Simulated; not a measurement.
Consider RuSi (space group P2_13, No. 198; a = 4.736 Å). Axes: x, y, z lie along the cube axes.

Method: PBE, no SOC.

Perturbation: every lattice vector is stretched by 1.22 %, atoms relaxed at fixed cell.

Question: Predict the stress tensor and what it implies for the stiffness.

Answer: Stress of the strained cell less that of the base (GPa, compression positive):
```
  -6.76    0.00    0.00
   0.00   -6.76    0.00
   0.00    0.00   -6.76
```

Then B = −ΔP/(ΔV/V₀) with ΔV/V₀ = 0.0370 gives secant stiffness values (nonlinear terms included at this strain): B ≈ 182 GPa.

As a check, the harmonic strain energy −½ V₀ Δσ:ε is 10 meV/atom; the computed energy rise is 11 meV/atom.

No phonon test of stability was made.
